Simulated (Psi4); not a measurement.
Psi4 1.11, M06-L/def2-svp: Hf(NH)(OH)2 ([NH]=[Hf]([OH])[OH]), 7 atoms. The geometry is a generated start, not checked to be a minimum at this level.

```yaml
task: gradient
method: m06-l
basis: def2-svp
memory: 7 GB
scf_type: df (default)
guess: auto, which took SAD (default)
diis_max_vecs: 10 (default)
scf_initial_accelerator: adiis (default)
e_convergence: 1e-08 (default)
d_convergence: 1e-08 (default)
effective_core_potentials: those of the basis set, past Kr
basis functions (reference run): 89
grid points (reference run): 1297117
```

```xyz
7

Hf     0.0961     0.1816     0.0844
N     -0.9090    -1.0661    -0.9575
H     -0.7001    -2.0459    -0.6882
O      1.2123    -0.6275     1.3461
H      1.8156    -0.2381     1.9877
O     -0.4306     1.8780    -0.5334
H     -1.0843     1.9181    -1.2391
```

Differences are taken against the run with dft_radial_points = 200, dft_spherical_points = 974, dft_pruning_scheme = none (default); no run here is proven converged. Each setting ran once; only counts and results are compared.

Settings tried, all else as in the reference:
- dft_radial_points = 35, dft_spherical_points = 110
- dft_radial_points = 99, dft_spherical_points = 590
- dft_radial_points = 75 (default), dft_spherical_points = 302 (default), dft_pruning_scheme = robust
- dft_radial_points = 99, dft_spherical_points = 590, dft_pruning_scheme = treutler
- dft_radial_points = 75 (default), dft_spherical_points = 434
- dft_radial_points = 75 (default), dft_spherical_points = 302 (default), dft_pruning_scheme = treutler
- dft_radial_points = 99, dft_spherical_points = 590, dft_pruning_scheme = robust
- dft_radial_points = 150, dft_spherical_points = 770
- dft_radial_points = 25, dft_spherical_points = 50
- dft_radial_points = 75 (default), dft_spherical_points = 302 (default)

Task: Sort the settings: which keep to the reference within 1.0 meV/atom in energy, 10 meV/Å in forces (largest component), and which don't?

Result: Within it: dft_radial_points = 150, dft_spherical_points = 770. Outside: dft_radial_points = 99, dft_spherical_points = 590, dft_pruning_scheme = treutler; dft_radial_points = 99, dft_spherical_points = 590, dft_pruning_scheme = robust; dft_radial_points = 99, dft_spherical_points = 590; dft_radial_points = 75 (default), dft_spherical_points = 434; dft_radial_points = 75 (default), dft_spherical_points = 302 (default); dft_radial_points = 75 (default), dft_spherical_points = 302 (default), dft_pruning_scheme = robust; dft_radial_points = 75 (default), dft_spherical_points = 302 (default), dft_pruning_scheme = treutler; dft_radial_points = 35, dft_spherical_points = 110; dft_radial_points = 25, dft_spherical_points = 50.

```json
[
 {"setting": "the reference", "grid points": "1297117", "energy against the reference": "—", "difference in forces (largest component)": "—"},
 {"setting": "dft_radial_points = 150, dft_spherical_points = 770", "grid points": "773062", "energy against the reference": "−0.054 meV/atom", "difference in forces (largest component)": "2.7 meV/Å"},
 {"setting": "dft_radial_points = 99, dft_spherical_points = 590, dft_pruning_scheme = treutler", "grid points": "234160", "energy against the reference": "−0.75 meV/atom", "difference in forces (largest component)": "120 meV/Å"},
 {"setting": "dft_radial_points = 99, dft_spherical_points = 590, dft_pruning_scheme = robust", "grid points": "293056", "energy against the reference": "−0.56 meV/atom", "difference in forces (largest component)": "120 meV/Å"},
 {"setting": "dft_radial_points = 99, dft_spherical_points = 590", "grid points": "392500", "energy against the reference": "−0.56 meV/atom", "difference in forces (largest component)": "120 meV/Å"},
 {"setting": "dft_radial_points = 75 (default), dft_spherical_points = 434", "grid points": "219769", "energy against the reference": "+14 meV/atom", "difference in forces (largest component)": "320 meV/Å"},
 {"setting": "dft_radial_points = 75 (default), dft_spherical_points = 302 (default)", "grid points": "152913", "energy against the reference": "+14 meV/atom", "difference in forces (largest component)": "320 meV/Å"},
 {"setting": "dft_radial_points = 75 (default), dft_spherical_points = 302 (default), dft_pruning_scheme = robust", "grid points": "112527", "energy against the reference": "+14 meV/atom", "difference in forces (largest component)": "320 meV/Å"},
 {"setting": "dft_radial_points = 75 (default), dft_spherical_points = 302 (default), dft_pruning_scheme = treutler", "grid points": "95103", "energy against the reference": "+14 meV/atom", "difference in forces (largest component)": "320 meV/Å"},
 {"setting": "dft_radial_points = 35, dft_spherical_points = 110", "grid points": "26393", "energy against the reference": "+71 meV/atom", "difference in forces (largest component)": "470 meV/Å"},
 {"setting": "dft_radial_points = 25, dft_spherical_points = 50", "grid points": "8597", "energy against the reference": "+250 meV/atom", "difference in forces (largest component)": "1100 meV/Å"}
]
```

Total energies are compared; such shifts often cancel in part in energy differences. The gradients leave out the derivatives of the grid weights. No test of the SCF solution's stability was run. Also tried and not ranked: dft_radial_points = 50, dft_spherical_points = 194 (possibly another state). The tolerance is a choice made for this comparison.
